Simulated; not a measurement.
Structure of amorphous Al43N47H2 on silicon (111) (periodic cell): The frame is taken from a snapshot of dynamics held at 1300 K (mean kinetic temperature of the stretch 1299 K), run with the CHGNet potential and a short-range wall. N atoms were pushed apart under 1.9 Å during the dynamics, to hinder bonds among them. The film was packed at a set density and make-up, and crystal atoms are held in the hot stages. The stretch lasted under a few ps.

```xyz
156
Lattice="7.7358 0.0000 0.0000 0.0000 13.3987 0.0000 0.0000 0.0000 23.4814" Properties=species:S:1:pos:R:3 pbc="T T T"
Si     1.9849     1.5025    23.3410
Si     7.5578     4.3477     0.1624
Si     2.4218     7.9847    23.4505
Si     7.6934    10.2745    23.4351
Si     5.7311     1.2151     0.3853
Si     3.7879     4.9421     0.4266
Si     6.2685     7.4460    23.3725
Si     3.8541    11.0423    23.1083
Si     7.4676    12.9509     0.7575
Si     1.7721     3.4488     0.8472
Si     0.5953     6.7590     1.1094
Si     1.7661    10.1152     1.2413
Si     3.3035    13.2107     1.0746
Si     5.6357     3.6272     1.0807
Si     4.1749     6.9382     1.0983
Si     5.7053     9.7696     0.7538
Si     0.0000     0.0000     3.4581
Si     1.9339     3.3497     3.4581
Si     0.0000     6.6994     3.4581
Si     1.9339    10.0490     3.4581
Si     3.8679     0.0000     3.4581
Si     5.8018     3.3497     3.4581
Si     3.8679     6.6994     3.4581
Si     5.8018    10.0490     3.4581
Si     0.0000     2.2331     4.2476
Si     1.9339     5.5828     4.2476
Si     0.0000     8.9325     4.2476
Si     1.9339    12.2821     4.2476
Si     3.8679     2.2331     4.2476
Si     5.8018     5.5828     4.2476
Si     3.8679     8.9325     4.2476
Si     5.8018    12.2821     4.2476
Si     0.0000     2.2331     6.6162
Si     1.9339     5.5828     6.6162
Si     0.0000     8.9325     6.6162
Si     1.9339    12.2821     6.6162
Si     3.8679     2.2331     6.6162
Si     5.8018     5.5828     6.6162
Si     3.8679     8.9325     6.6162
Si     5.8018    12.2821     6.6162
Si     1.9339     1.1166     7.4057
Si     0.0000     4.4662     7.4057
Si     1.9339     7.8159     7.4057
Si     0.0000    11.1656     7.4057
Si     5.8018     1.1166     7.4057
Si     3.8679     4.4662     7.4057
Si     5.8018     7.8159     7.4057
Si     3.8679    11.1656     7.4057
Si     1.6639     0.9071     9.9268
Si     7.5312     4.6545    10.0322
Si     1.6433     7.9997     9.9113
Si     7.6094    10.9996     9.6042
Si     5.7650     1.0049     9.6544
Si     3.5405     4.3094     9.9420
Si     5.9575     7.8868     9.9926
Si     3.5406    11.2889     9.8310
Si     7.5780    13.2285    10.8462
Si     1.2454     3.1706    10.5990
Si     7.6825     7.0464    11.1572
Si     1.9211    10.1288    11.1189
Si     3.6998     0.3621    11.0354
Si     6.1473     3.0094    10.6608
Si     3.4932     6.6328    10.8717
Si     5.3482    10.3163    10.5104
Al     4.5459     2.6398    12.7164
Al     1.7572     6.4951    20.2975
Al     4.1902     8.8357    15.9507
Al     7.6331    10.9445    20.3544
Al     4.1864     6.3734    21.3686
Al     4.2611    12.7276    13.5657
Al     4.2064     0.1951    18.1470
Al     6.7253    13.3101    15.9833
Al     0.5790     9.2874    12.9345
Al     2.6888     2.8850    17.9741
Al     2.2068    10.3900    17.9514
Al     6.7012     9.5205    18.1635
Al     3.4428     6.4423    18.0161
Al     0.8226     6.3188    14.3156
Al     5.8103     7.0992    13.3757
Al     4.4665     9.4535    12.7506
Al     7.0838     1.3310    13.1024
Al     2.8565     4.0365    20.7105
Al     7.5223     6.8084    18.4993
Al     5.0931    13.3068    21.4195
Al     0.1010     3.3147    19.2239
Al     2.3024     9.2905    21.0723
Al     1.9711     0.6350    13.1580
Al     2.4549    13.2947    16.1650
Al     3.6925     5.3914    15.1402
Al     4.4980     9.9167    20.0958
Al     0.6961     4.9401    17.1661
Al     7.0029     8.4979    21.1879
Al     6.0325     6.5770    16.1540
Al     0.5758     2.1163    15.8073
Al     1.7721     7.8294    16.1730
Al     4.4478     2.8122    15.8686
Al     4.7473    11.7463    16.4406
Al     4.8882     2.3722    20.2081
Al     7.4163     1.0502    21.2385
Al     6.7576    11.7194    13.0143
Al     6.6505     3.8264    14.5157
Al     7.0640     5.0734    20.8884
Al     2.1130    10.6244    14.6774
Al     6.7487     9.3701    15.1244
Al     5.3674     4.6658    18.0823
Al     1.6931     3.6445    13.8589
Al     7.5717    12.6836    18.3414
N      5.7175    12.3244    14.6364
N      5.7834     7.0113    21.7688
N      3.4699     5.9507    19.6091
N      6.7837     5.3367    17.3180
N      0.2836    10.5844    14.3110
N      0.9404     1.9885    14.0293
N      2.7116    12.5096    14.4918
N      4.4977     7.4151    16.9838
N      4.0821     0.0453    19.8247
N      7.6345     7.2630    12.8768
N      3.3833     3.6664    14.4581
N      3.3455     2.6989    19.6259
N      0.5882     9.7134    21.8636
N      0.6325     4.5289    15.1128
N      3.8835     4.3563    17.0015
N      3.4429     1.6226    16.9084
N      0.7167     0.2550    16.5963
N      3.8364     0.9755    12.5597
N      2.5932     9.9131    12.7754
N      2.5213     6.8436    14.8894
N      4.9060     7.6014    11.7232
N      1.0301     4.5228    20.5648
N      2.9202     9.5039    19.3562
N      4.3092    12.7471    23.1632
N      6.3182     2.9014    12.7802
N      7.4727     7.6635    15.5619
N      6.2465     2.3914    15.6047
N      3.7239    10.3102    21.5753
N      2.4836     7.4441    21.9407
N      5.8591    12.9688    17.5095
N      6.2418     9.7531    19.9886
N      7.1302    12.7734    20.7586
N      5.2541    10.9509    12.1387
N      0.0125     6.9590    20.1683
N      5.8388    10.0700    16.6211
N      6.1862     3.6832    19.3952
N      3.2486    12.1083    17.3709
N      2.5654     9.7190    16.2409
N      2.5493    11.4046     0.8269
N      3.7056     4.6644    22.0272
N      0.2744    12.9560    12.4975
N      5.6257     5.4903    14.4938
N      0.4298    10.8103    18.4418
N      0.9516     3.0590    17.6675
N      5.0533     8.8297    14.4667
N      5.7413     1.4765    21.9177
N      1.5051     6.4823    17.8311
H      0.6683     1.8408    20.1833
H      3.1731     0.0554    20.4438
```

Level of theory: PBE, scalar-relativistic without spin-orbit coupling (plane waves to 420 eV, PAW). Sampling: a 2×1×1 Γ-centred mesh; Fermi-Dirac width 0.1 eV; no spin polarisation.

Task: What static pressure (without the ions' kinetic part) does the frame have on this sampling and cutoff?

Result: -0.14 GPa

Task: What forces act on the atoms?

Result: 
```
atom      Fx     Fy     Fz
-----  -----  -----  -----
Si1    -0.62  -2.42  -0.51
Si2     0.09   1.94  -1.21
Si3    -0.43   0.53   5.32
Si4    -0.02   1.30   0.19
Si5     0.18   0.58  -1.24
Si6    -1.51  -4.53  -3.04
Si7    -0.82  -0.34   2.95
Si8     1.01  -0.13   1.24
Si9     0.71   1.01   0.79
Si10    1.04   1.23   2.45
Si11   -1.55  -0.82  -0.82
Si12   -1.80  -4.64   0.42
Si13   -1.13  -0.57  -1.19
Si14   -0.28  -1.13   1.23
Si15    0.86   1.94   1.13
Si16   -1.69  -0.01   0.27
Si17   -0.16  -0.47  -1.23
Si18   -0.26   0.09  -1.05
Si19    0.32   0.32  -0.40
Si20   -0.28  -0.52   1.70
Si21   -0.09  -0.12  -0.55
Si22   -0.15   0.16  -0.23
Si23    0.23   0.19  -0.10
Si24    0.13  -0.30  -0.95
Si25    0.06   0.12  -0.23
Si26   -0.11  -0.13  -0.10
Si27   -0.05  -0.10   0.13
Si28   -0.17   0.07   0.03
Si29   -0.01   0.06  -0.20
Si30   -0.15  -0.06  -0.10
Si31    0.06  -0.06  -0.15
Si32    0.03   0.00  -0.35
Si33    0.02  -0.06   0.26
Si34    0.06   0.08   0.25
Si35    0.01   0.06  -0.05
Si36    0.08  -0.02  -0.22
Si37   -0.14   0.05   0.23
Si38    0.13   0.00   0.14
Si39   -0.03   0.03   0.42
Si40   -0.07  -0.13   0.14
Si41   -0.15  -0.39   0.74
Si42   -0.43   0.36   0.98
Si43   -0.29  -0.02   0.75
Si44    0.14   0.12  -1.42
Si45    0.07  -0.09  -1.15
Si46    0.03  -0.16   0.81
Si47    0.01  -0.16   0.72
Si48   -0.64   0.27   0.36
Si49    0.69   1.05  -0.67
Si50   -0.67   2.48  -1.50
Si51    1.80   0.26   0.07
Si52   -0.49   0.57   2.85
Si53   -0.49  -0.84   2.70
Si54    0.16  -0.05   0.79
Si55   -2.01   1.55   0.65
Si56   -1.30   1.53  -0.61
Si57    0.07  -0.73  -3.65
Si58    3.27  -0.66   1.46
Si59    0.86  -1.45  -1.90
Si60   -0.70  -0.49  -1.36
Si61    0.17  -2.02  -6.26
Si62   -1.05   0.94   1.13
Si63    0.58   0.54  -0.06
Si64    3.36  -0.47  -1.79
Al65   -2.14   2.54   0.79
Al66    0.12  -1.55   0.31
Al67    0.96   1.08   2.51
Al68   -0.26   1.18   0.31
Al69   -2.00  -0.94  -0.40
Al70    0.97  -0.55  -0.11
Al71   -0.30   0.03  -3.23
Al72   -0.21   1.16  -1.67
Al73    0.92  -0.60  -0.66
Al74    2.04   0.51  -0.36
Al75    0.48   1.77   0.04
Al76    0.72  -0.13  -0.96
Al77   -2.30   0.44  -2.97
Al78   -0.67   0.98   0.76
Al79   -1.14  -0.33   0.89
Al80   -1.77  -2.20   1.58
Al81    1.42  -0.98   0.70
Al82   -2.80   0.18  -1.88
Al83   -0.53   2.26  -3.47
Al84   -0.44  -2.84  -0.17
Al85    4.03  -1.21   1.31
Al86   -0.33  -0.44   0.75
Al87   -0.93  -1.43   0.77
Al88    0.07   0.62   1.21
Al89    0.92   0.18   0.04
Al90   -0.14   0.38  -1.04
Al91    3.47  -2.23  -3.12
Al92   -0.68  -2.58  -1.71
Al93    0.17   0.77  -0.81
Al94   -1.66   0.07   3.87
Al95   -2.51  -0.12   1.39
Al96   -1.06  -0.11   0.75
Al97    3.14  -2.66   0.18
Al98    2.87  -0.22   1.91
Al99    2.05   0.44   1.76
Al100   0.41  -1.78   2.82
Al101  -0.49   2.16  -0.59
Al102   0.13   1.46   2.10
Al103  -0.47   1.30  -1.76
Al104  -0.27   0.61   1.78
Al105  -1.34  -1.97   0.80
Al106   0.53   0.10  -1.39
Al107  -0.47  -0.35  -0.75
N108    0.14   1.34   0.27
N109    1.06   1.11   0.08
N110    1.40  -0.80   5.05
N111   -1.98   2.76   1.24
N112   -1.81  -1.75  -1.03
N113    0.60  -2.50  -0.97
N114   -0.57   0.69  -0.93
N115    1.04  -1.66  -0.25
N116   -0.49  -0.16   6.33
N117    0.74   0.36   0.26
N118    2.05  -1.87  -1.77
N119   -2.03   1.07  -0.20
N120   -0.61   1.04  -1.85
N121   -0.46   0.32  -0.86
N122    0.20   0.94   0.45
N123    0.34  -3.19  -0.98
N124   -1.71   0.16  -0.02
N125   -0.69  -0.23   4.00
N126   -0.20  -0.56   1.24
N127    0.22  -1.34  -1.08
N128   -1.33  -0.52   0.07
N129    0.66  -0.78  -1.97
N130   -0.50  -1.16  -1.24
N131    1.20  -0.19  -2.03
N132   -0.50   1.06  -1.44
N133    1.97   0.00  -0.23
N134    0.80  -0.90  -0.18
N135   -0.58   1.67   3.87
N136    0.65  -0.50  -6.05
N137    0.35   0.15   0.65
N138   -0.05  -0.40   0.16
N139   -0.40  -2.35  -2.02
N140    1.69   1.19   1.34
N141   -0.47   1.12   3.55
N142   -1.98   0.76   0.50
N143   -3.49  -0.14   2.63
N144   -0.98   0.06   0.13
N145   -0.86  -2.26  -0.94
N146    4.62   5.20  -2.35
N147    2.56   2.13   4.25
N148   -0.01   2.53   1.24
N149   -0.92   1.65   0.70
N150    0.00   1.71   1.08
N151   -0.92   1.26  -1.91
N152    1.87  -1.15  -5.79
N153    0.23   2.37  -0.42
N154    1.31   0.68  -1.61
H155   -0.48   0.36  -0.36
H156    1.29   0.46  -1.91
```
(forces in eV/Å)
